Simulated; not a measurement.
System: cubic perovskite RbZnF₃. Method: HSE06 (plane waves, PAW).

Numerical settings: plane-wave cutoff 460 eV, 6×6×6 k mesh, Fermi–Dirac smearing 0.01 eV, scalar-relativistic PAW data made under PBE.

Properties against volume:

```json
[
 {"V (Å³/atom)": "13.453", "P (GPa)": "4.52", "direct gap at Γ (eV)": "7.939", "smallest gap on the k mesh (eV)": "6.475"},
 {"V (Å³/atom)": "13.807", "P (GPa)": "2.17", "direct gap at Γ (eV)": "7.715", "smallest gap on the k mesh (eV)": "6.370"},
 {"V (Å³/atom)": "14.161", "P (GPa)": "0.12", "direct gap at Γ (eV)": "7.503", "smallest gap on the k mesh (eV)": "6.269"},
 {"V (Å³/atom)": "14.393", "P (GPa)": "-1.07", "direct gap at Γ (eV)": "7.369", "smallest gap on the k mesh (eV)": "6.204"},
 {"V (Å³/atom)": "14.869", "P (GPa)": "-3.19", "direct gap at Γ (eV)": "7.107", "smallest gap on the k mesh (eV)": "6.074"}
]
```

The fundamental gap (6.26 eV at the equilibrium volume, on the SCF mesh) lies elsewhere than Γ–Γ.

Note: the relaxation could not lower the start's symmetry, so the cell can be a saddle point above a distorted one.

Spin–orbit coupling is not included.

The program is a code for electronic structure.
